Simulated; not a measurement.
Take Al in the fcc (Cu type) structure (space group Fm-3m, No. 225; a = 4.0412 Å; relaxed with 0.1 eV smearing) as the base. Axes: x, y, z lie along the cube axes.

(Cell as relaxed with PBE.)

Levels (PAW): PBE (420 eV, without spin-orbit coupling); r2SCAN (500 eV, no spin-orbit coupling).

Each level relaxes its own structure.

| base | PBE | r2SCAN |
|---|---|---|
| volume per atom | 16.50 Å³ | 15.92 Å³ |
| lattice parameter a | 7.637 bohr | 7.547 bohr |
| band gap | zero | zero |

It is then changed as follows: tensor shear ε_yz = −1.43 % (engineering shear γ = -0.0286), atoms relaxed at fixed cell.

```tsv
quantity	PBE	r2SCAN
stress (xx, yy, zz, yz, xz, xy; compression positive)	(0.1, 0.1, 0.1, 0.9, 0.0, 0.0) GPa	(0.1, 0.1, 0.1, 1.3, 0.0, 0.0) GPa
energy relative to the base (free energy F)	+1.2 meV/atom	+1.7 meV/atom
shortest interatomic distance	5.323 bohr	5.260 bohr
```

PBE's energy relative to the base lies 0.5 meV/atom below r2SCAN's; PBE's shortest interatomic distance lies 0.063 bohr above r2SCAN's (1.2 %). Neither level is exact; r2SCAN is the comparison here, not a measurement.

The cells carry an imposed strain or load. Stability against distortions was not tested.
